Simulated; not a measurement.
The reference is MgSe in the rock salt structure (space group Fm-3m, No. 225; a = 5.4733 Å). Axes: x, y, z lie along the cube axes.

Level of theory: r2SCAN, PAW, 500 eV (no spin-orbit coupling), earlier PAW set.

A first run, uniaxial strain ε_zz = +0.85 %, gives secant values C11 ≈ 120 GPa and C12 ≈ 36 GPa from its stress. A second run applies biaxial strain +1.48 %, plane normal [001], relaxed out of plane.

Task: What does linear elasticity predict for −ε⊥/ε∥ in the second run, and what does the run give?

Result: Linear elasticity: 2 C12/C11 = 0.60. The run gives 0.58; any difference comes from nonlinear terms at these strains and numerical noise.

Whether these cells are dynamically stable was not tested.
